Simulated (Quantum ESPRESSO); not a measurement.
Quantum ESPRESSO run on a (001) slab of SrTe (cut from a parent of space group no. 225; 4 atoms in the cell): self-consistent single point.

Method of the run: PBE, GBRV 1.5 ultrasoft (PBE) pseudopotentials (plane waves; Quantum ESPRESSO).

```
SrTe
1.0
    4.72346     0.00000     0.00000
    0.00000     4.72346     0.00000
    0.00000     0.00000    17.33999
Sr Te
2 2
Direct
  0.00000   0.00000   0.59631
  0.50000   0.50000   0.40369
  0.50000   0.50000   0.59631
  0.00000   0.00000   0.40369
```

Reference input (self-consistent single point, DFT, PBE, plane waves, GBRV 1.5 ultrasoft (PBE) pseudopotentials): ecutwfc = 40 Ry; ecutrho = 200 Ry; occupations = smearing; smearing = fd; degauss = 0.0036749 Ry; mixing_mode = local-TF; potentials = {Sr: sr_pbe_v1.uspp.F.UPF, Te: te_pbe_v1.uspp.F.UPF}; K_POINTS = automatic 3 3 1 0 0 0; conv_thr = 1e-09 Ry; mixing_beta = 0.2. This run's input differs from it in these lines:

```diff
@@ -14,4 +14,4 @@
  ntyp = 2
- ecutwfc = 40
- ecutrho = 200
+ ecutwfc = 20
+ ecutrho = 100
  occupations = 'smearing'
```

Output (repeated stretches shortened):

```
     Self-consistent Calculation

     iteration #  1     ecut=    20.00 Ry     beta= 0.20

---- Real-time Memory Report at c_bands before calling an iterative solver
           179 MiB given to the printing process from OS
            39 MiB allocation reported by mallinfo(arena+hblkhd)
------------------

     Threshold (ethr) on eigenvalues was too large:
     Diagonalizing with lowered threshold

---- Real-time Memory Report at c_bands before calling an iterative solver
           194 MiB given to the printing process from OS
            48 MiB allocation reported by mallinfo(arena+hblkhd)
------------------

   [... lines left out ...]
           212 MiB given to the printing process from OS
            65 MiB allocation reported by mallinfo(arena+hblkhd)
------------------

     negative rho (up, down):  1.312E-01 0.000E+00

     total energy              =    -193.73281060 Ry
     estimated scf accuracy    <          1.7E-09 Ry

     iteration # 20     ecut=    20.00 Ry     beta= 0.20

---- Real-time Memory Report at c_bands before calling an iterative solver
           212 MiB given to the printing process from OS
            65 MiB allocation reported by mallinfo(arena+hblkhd)
------------------

     negative rho (up, down):  1.312E-01 0.000E+00
     End of self-consistent calculation

     the Fermi energy is     0.5884 ev

!    total energy              =    -193.73281060 Ry
     estimated scf accuracy    <          7.8E-10 Ry
     smearing contrib. (-TS)   =      -0.00000000 Ry
     internal energy E=F+TS    =    -193.73281060 Ry

     convergence has been achieved in  20 iterations

     negative rho (up, down):  1.312E-01 0.000E+00

     Forces acting on atoms (cartesian axes, Ry/au):

     atom    1 type  1   force =     0.00000000    0.00000000   -0.01266048
     atom    2 type  1   force =     0.00000000    0.00000000    0.01266048
     atom    3 type  2   force =     0.00000000    0.00000000    0.00726829
     atom    4 type  2   force =     0.00000000    0.00000000   -0.00726829

     Total force =     0.020645     Total SCF correction =     0.000039

     negative rho (up, down):  1.312E-01 0.000E+00
          total   stress  (Ry/bohr**3)                   (kbar)     P=       -6.29
  -0.00004861   0.00000000   0.00000000           -7.15        0.00        0.00
   0.00000000  -0.00004861   0.00000000            0.00       -7.15        0.00
   0.00000000   0.00000000  -0.00003101            0.00        0.00       -4.56

   JOB DONE.
```

The run converged in 20 iterations. Against the reference run the free energy rises by 22.4 meV/atom, the largest force hardly changes (0.327 to 0.326 eV/Å) and the gap on the mesh moves little (2.044 to 2.049 eV).

The starting cell has typed, rounded lattice constants, without a prior relaxation at this level. The slab is cut from that crystal, and its faces are unrelaxed. Its lattice was rescaled by up to half a per cent. Spin-orbit coupling is off. Spin polarisation is off, though cut faces can carry moments; a gap of a slab can lie between surface states.

Cost on one core of a shared machine: roughly 50 s.
